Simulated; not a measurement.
The parent structure is SrTiO3 in the cubic perovskite structure (space group Pm-3m, No. 221; a = 3.907 Å).

The other end (x = 1) is CaTiO$_{3}$ in the cubic perovskite structure (space group Pm-3m, No. 221; a model cell): 11.43 Å³/atom, gap 2.33 eV.

Calculations: r2SCAN (plane waves to 500 eV, PAW, no spin-orbit coupling).

For the base:

- Band gap = 2.26 eV
- Shortest interatomic distance = 1.953 Å

Modification: a fraction x = 0.5 of the Sr sites is given to Ca, ordered in a cell of 10 atoms (starting symmetry P4/mmm) and fully relaxed.

Tabulated Pauling electronegativity and covalent radius: Sr 0.95, 1.95 Å; Ca 1.00, 1.76 Å.

Starting cell:

```xyz
10
Lattice="-3.8798 0.0000 0.0000 0.0000 -3.8798 0.0000 0.0000 0.0000 7.7595" Properties=species:S:1:pos:R:3 pbc="T T T"
Ca     0.0000     0.0000     0.0000
Sr     0.0000     0.0000     3.8798
Ti    -1.9399    -1.9399     1.9399
Ti    -1.9399    -1.9399     5.8196
O      0.0000    -1.9399     1.9399
O      0.0000    -1.9399     5.8196
O     -1.9399    -1.9399     0.0000
O     -1.9399    -1.9399     3.8798
O     -1.9399     0.0000     1.9399
O     -1.9399     0.0000     5.8196
```

Question: How does this affect the deviation of the volume from the linear, band gap, gap character and shortest interatomic distance?

Answer: The deviation of the volume from the linear (Vegard-type) interpolation amounts to 0.0 %; the band gap goes up by 0.03 eV (2.26 eV → 2.29 eV); the gap character (in this cell's own zone, which can be folded) amounts to indirect, M → Γ; the shortest interatomic distance decreases by 0.040 Å, from 1.953 Å to 1.913 Å.

Each cell is one ordered arrangement of few atoms, which overstates ordering effects compared with a random alloy. Whether these cells are dynamically stable was not tested. All final runs are without spin polarisation. Many cubic perovskites are stable only at high temperature; tilts and polar distortions were not tested. k-point labels follow each cell's own Brillouin zone.

The program is a quantum-chemistry and plane-wave code.
